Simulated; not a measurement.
# Ge (diamond structure), cut as sphere centred on a bond, 38 Ge atoms under an ending of 42 H atoms, 1.20 nm across

Level of theory: PBE (plane waves to 420 eV, PAW).

k-points: zone centre alone; occupations: Fermi-Dirac, 0.020 eV; spin polarisation not allowed. Scalar-relativistic, no spin-orbit coupling.

 The relaxation kept the symmetry of its start, so a lower minimum of less symmetry isn't excluded.

Levels round the gap, from the highest filled one. The participation number counts the atoms that a level spreads over, the last column its weight on the outer atoms and the ending.

```csv
level,E (eV),participation number,weight
"filled, level 280",-0.52,50,0.89
"filled, level 281",-0.51,39,0.95
"filled, level 282",-0.30,33,0.92
"filled, level 283",-0.27,46,0.78
"filled, level 284",-0.27,46,0.78
"filled, level 285",-0.15,31,0.56
"filled, level 286",-0.15,31,0.56
"filled, level 287",0.00,28,0.62
"empty, level 288",3.18,23,0.51
"empty, level 289",3.20,54,0.74
"empty, level 290",3.20,54,0.74
"empty, level 291",3.28,67,0.86
"empty, level 292",3.36,47,0.81
"empty, level 293",3.46,58,0.81
"empty, level 294",3.46,58,0.81
"empty, level 295",3.51,29,0.54
```
